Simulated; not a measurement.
Starting structure for SiH3 on the 1x1 (10-10) surface of wurtzite ZnO (cut with top plane O + Zn), one in a 2x1 cell, started at the site 'hollow O-O-Zn-Zn-Zn'.

Host crystal: wurtzite ZnO, with a band gap (PBE, scalar-relativistic without spin-orbit coupling).

```xyz
36
Lattice="6.5590 0.0000 0.0000 0.0000 5.2938 0.0000 0.0000 0.0000 28.5000" Properties=species:S:1:pos:R:3 pbc="T T T"
O      1.6397     1.9980     9.5337
O      4.9192     1.9980     9.5337
Zn     1.6397     5.4592     9.8703
Zn     4.9192     5.4592     9.8703
O      0.0000     4.6170    10.4747
O      3.2795     4.6170    10.4747
Zn     0.0000     2.6193    10.3425
Zn     3.2795     2.6193    10.3425
O      0.0000     1.9680    12.3364
O      3.2795     1.9680    12.3364
Zn     0.0000     5.2726    12.4339
Zn     3.2795     5.2726    12.4339
O      1.6397     4.6064    13.3227
O      4.9192     4.6064    13.3227
Zn     1.6397     2.5965    13.2567
Zn     4.9192     2.5965    13.2567
O      1.6397     1.9595    15.1773
O      4.9192     1.9595    15.1773
Zn     1.6397     5.2434    15.2433
Zn     4.9192     5.2434    15.2433
O      0.0000     4.6149    16.1636
O      3.2795     4.6149    16.1636
Zn     0.0000     2.6257    16.0661
Zn     3.2795     2.6257    16.0661
O      0.0000     1.9701    18.0253
O      3.2795     1.9701    18.0253
Zn     0.0000     5.2662    18.1575
Zn     3.2795     5.2662    18.1575
O      1.6397     4.6449    18.9663
O      4.9192     4.6449    18.9663
Zn     1.6397     2.8123    18.6297
Zn     4.9192     2.8123    18.6297
Si     0.0000     3.4914    20.2063
H      1.4000     3.4914    20.7062
H     -0.7000     4.7038    20.7062
H     -0.7000     2.2790    20.7062
```

Calculation: PBE (plane waves to 420 eV, PAW).

Slab: 36 atoms, 9.4 Å thick at the start under the adsorbate (thin: gaps and levels are the slab's own); k 3x4x1, smearing 0.01 eV, dipole-corrected; 16 atoms held, the rest relaxed; no symmetry held; spin-polarised, no spin-orbit, no U, no dispersion correction. Held atoms (counted from 1): 1, 2, 3, 4, 5, 6, 7, 8, 9, 10, 11, 12, 13, 14, 15, 16.

Task: Which atoms move most when this structure relaxes, how far, and what energy is gained?

Result: the energy falls by 3.63 eV. The run ends with a moment of 0.0 μB a cell. At the end it is bonded to O. In PBE it is, or lies within 0.03 eV of, the lowest of the starts that converged. Moves over a fifth of the largest (Å, atoms counted from 1):

```
atom    Δx    Δy    Δz
----  ----  ----  ----
H35   2.33  1.98  0.12
H36   1.12  2.41  0.80
Si33  1.64  1.68  0.60
H34   1.48  1.22  0.80
```

Path of the relaxation:

| step | E − E_final (eV) |
|---|---|
| 1 | 3.629 |
| 4 | 1.935 |
| 8 | 1.388 |
| 11 | 0.533 |
| 15 | 0.087 |
| 18 | 0.021 |
| 22 | 0.001 |
| 25 | 0.000 |
